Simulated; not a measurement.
Consider interstitial H in TiO2 (Pbca), charge state +1. Level of theory: PBE, PAW (plane waves to 420 eV).

Settings: 96 host sites, the relaxed PBE lattice, the Γ point alone, smearing 0.01 eV, spin-restricted, no image-charge correction. Energies are static. The charge state is imposed; whether it is stable for some Fermi level was not computed. Sites that were not tried may lie lower.

Barriers: single points on a 2×2×2 k-point mesh shifted by half a step at the bands' geometries.

The step: a direct jump of one H atom. Atoms about the jump, Cartesian Å from the middle of the jump, before and after:

```tsv
atom	x0	y0	z0	x1	y1	z1
H1	0.17	-0.03	-0.57	-0.17	0.03	0.57
O2	-0.17	0.56	-1.28	-0.22	0.72	-1.42
O3	-0.93	0.54	1.33	-0.78	0.49	1.20
Ti4	-1.23	1.90	0.07	-1.25	2.01	-0.10
O5	0.89	-1.46	1.05	0.90	-1.49	1.10
O6	-1.68	-1.87	-0.10	-1.68	-1.86	-0.08
O7	-2.82	0.74	-0.28	-2.82	0.76	-0.28
Ti8	-2.56	-0.57	1.00	-2.64	-0.59	1.00
O9	0.51	2.74	-0.11	0.50	2.79	-0.10
O10	2.36	0.72	-0.29	2.33	0.73	-0.27
Ti11	0.06	-0.70	-2.92	0.01	-0.57	-2.73
Ti12	1.49	1.85	-1.76	1.42	1.81	-1.75
O13	0.90	-1.90	-1.67	0.90	-1.88	-1.64
Ti14	0.00	-0.56	2.77	0.04	-0.62	2.87
Ti15	0.01	-2.85	0.02	0.01	-2.82	0.02
Ti16	2.61	-0.58	1.02	2.62	-0.57	1.02
O17	1.66	0.52	2.46	1.67	0.50	2.49
O18	-2.02	2.71	-1.63	-2.07	2.77	-1.65
O19	-1.68	-1.50	2.66	-1.68	-1.47	2.65
O20	1.65	0.52	-3.07	1.67	0.53	-3.05
O21	-1.67	-1.54	-2.86	-1.68	-1.50	-2.84
O22	-2.08	3.14	1.15	-2.06	3.11	1.14
```

Q: Give the saddle-point geometry and the barrier.

A: 
```csv
atom,x,y,z
H1,-0.28,0.23,-0.06
O2,-0.16,0.56,-1.25
O3,-0.77,0.43,1.08
Ti4,-1.29,2.05,-0.02
O5,0.95,-1.54,1.11
O6,-1.68,-1.89,-0.09
O7,-2.84,0.77,-0.28
Ti8,-2.58,-0.57,0.98
O9,0.48,2.78,-0.10
O10,2.36,0.73,-0.27
Ti11,0.03,-0.64,-2.74
Ti12,1.44,1.81,-1.72
O13,0.90,-1.92,-1.65
Ti14,0.04,-0.58,2.76
Ti15,0.02,-2.84,0.03
Ti16,2.62,-0.58,1.02
O17,1.68,0.52,2.46
O18,-2.04,2.75,-1.63
O19,-1.67,-1.46,2.65
O20,1.64,0.53,-3.04
O21,-1.67,-1.52,-2.84
O22,-2.09,3.13,1.19
```
It lies 0.59 eV above the start and 0.50 eV above the end. The check of the saddle point's order was inconclusive.
